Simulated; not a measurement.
Structures of equal composition on the (100) surface of rock-salt TaC: Mo on all Ta sites of the second plane; Mo on all Ta sites of the top plane. The slabs share one bottom face, and each structure is named by its start. These are constructed structures in small cells; real faces may alloy, dewet or reconstruct in larger ones, and not all known structures of the face are among them. Slabs of about 11 Å with all that they carry, Fermi-Dirac smearing of 0.1 eV. Bottom of the slabs: a bare face, its two planes held. Relaxed from the named starts with such symmetry as they have, on meshes of like density; energies extrapolated to zero smearing; no spin-orbit coupling, no U. Spin-polarised runs, if any, are marked in brackets, and their order is one that fits the cell; the others ran without spin.

Host crystal: rock-salt TaC, a metal or without a clear band gap (PBE).

Calculation: r2SCAN, at the PBE geometry (plane waves to 500 eV, PAW).

Q: Rank these by energy per 1x1 cell (lowest first), as r2SCAN, at the PBE geometry gives it.

A: Mo on all Ta sites of the second plane (0.000 eV), Mo on all Ta sites of the top plane (0.143 eV)
